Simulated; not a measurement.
Bi2Te3 monolayer, on its own PBE+D3(BJ) lattice.

```xyz
5
Lattice="4.3560 0.0000 0.0000 -2.1780 3.7724 0.0000 0.0000 0.0000 25.4000" Properties=species:S:1:pos:R:3 pbc="T T T"
Te     0.0000     2.5149     8.9164
Bi     2.1780     1.2575    10.6545
Te     0.0000     0.0000    12.7000
Bi     0.0000     2.5149    14.7455
Te     2.1780     1.2575    16.4836
```

Levels used, each named beside its values: PBE+D3(BJ) (plane waves to 420 eV, PAW); PBE+D3(BJ) with spin-orbit coupling (plane waves to 420 eV, PAW). Geometries and values that name no level are of the first. Values not marked SOC have no spin–orbit coupling. Its k-point mesh 9×9×1, Fermi–Dirac width 0.01 eV. The band edges were also searched for between the mesh points.

All levels ran on one geometry.

| level | mesh | gap (eV) |
|---|---|---|
| PBE | 9×9×1 | 1.05 |
| PBE+SOC | 9×9×1 | 0.24 |
